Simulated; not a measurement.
Base system: InP in the zinc blende structure (space group F-43m, No. 216; a = 5.827 Å). Axes: x, y, z lie along the cube axes.

Structures relaxed with LDA, no spin-orbit coupling.

Base:

Simulated powder pattern, Cu Kα1, λ = 1.54056 Å (kinematic, ideal powder, no thermal factors, no anomalous dispersion; the 10 strongest lines at most, above 2 %, up to 2θ = 90°):

```json
[
 {"2θ (°)": "26.47", "I/Imax (%)": "100", "hkl": "(111)"},
 {"2θ (°)": "30.66", "I/Imax (%)": "26", "hkl": "(200)"},
 {"2θ (°)": "43.91", "I/Imax (%)": "55", "hkl": "(220)"},
 {"2θ (°)": "52.01", "I/Imax (%)": "45", "hkl": "(311)"},
 {"2θ (°)": "54.51", "I/Imax (%)": "6.8", "hkl": "(222)"},
 {"2θ (°)": "63.85", "I/Imax (%)": "8.7", "hkl": "(400)"},
 {"2θ (°)": "70.37", "I/Imax (%)": "18", "hkl": "(331)"},
 {"2θ (°)": "72.48", "I/Imax (%)": "8.3", "hkl": "(420)"},
 {"2θ (°)": "80.72", "I/Imax (%)": "18", "hkl": "(422)"},
 {"2θ (°)": "86.77", "I/Imax (%)": "14", "hkl": "(511)"}
]
```

Now apply this change: biaxial strain +2.50 %, plane normal [001], relaxed out of plane (Cartesian); in-plane vectors clamped, the third vector and the atoms free.

After the change:

Simulated powder pattern, Cu Kα1, λ = 1.54056 Å (kinematic, ideal powder, no thermal factors, no anomalous dispersion; the 10 strongest lines at most, above 2 %, up to 2θ = 90°):

| 2θ (°) | I/Imax (%) | hkl |
|---|---|---|
| 26.31 | 100 | (111) |
| 29.90 | 18 | (200) |
| 31.59 | 7.8 | (020) |
| 42.79 | 20 | (202) |
| 44.05 | 36 | (220) |
| 50.93 | 31 | (311) |
| 53.13 | 14 | (131) |
| 70.49 | 11 | (331) |
| 79.25 | 12 | (422) |
| 84.37 | 7.1 | (511) |

The indices after the change refer to the base's conventional cell with its axes reordered: the middle index belongs to z, the strain's normal, and the first and last to the in-plane axes. One index is shown for lines that coincide. The space group is now I-4m2 (No. 119).

Stability against distortions was not tested.
